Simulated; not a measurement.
The parent structure is TiSi₂ (space group Fddd, No. 70; a = 4.806 Å, b = 8.265 Å, c = 8.565 Å). Axes: x, y, z lie along a, b, c of the conventional cell.

Computed with DFT with PBE, PAW potentials and a 420 eV plane-wave cutoff, no spin-orbit coupling.

Base values:

- Shortest interatomic distance: 253.5 pm
- Pressure: 0.0 GPa

One thing is altered: the symmetric strain tensor [0.0114 0.0052 0.0092; 0.0052 0.0024 -0.0109; 0.0092 -0.0109 -0.0047]; the atoms relax in the strained cell.

Q: Predict the new shortest interatomic distance, energy relative to the base and pressure.

A: The shortest interatomic distance shrinks by 2.0 pm, from 253.5 pm to 251.5 pm; the energy increases by 5.4 meV/atom; the pressure (mean of the normal stresses, compression positive) goes from zero to -1.0 GPa.

Without a gap, meshes like the base's 13×13×13 leave anisotropic stresses uncertain by several tenths of a GPa, and small strain energies with them. Stability against distortions was not tested. The final runs are not spin-polarised.
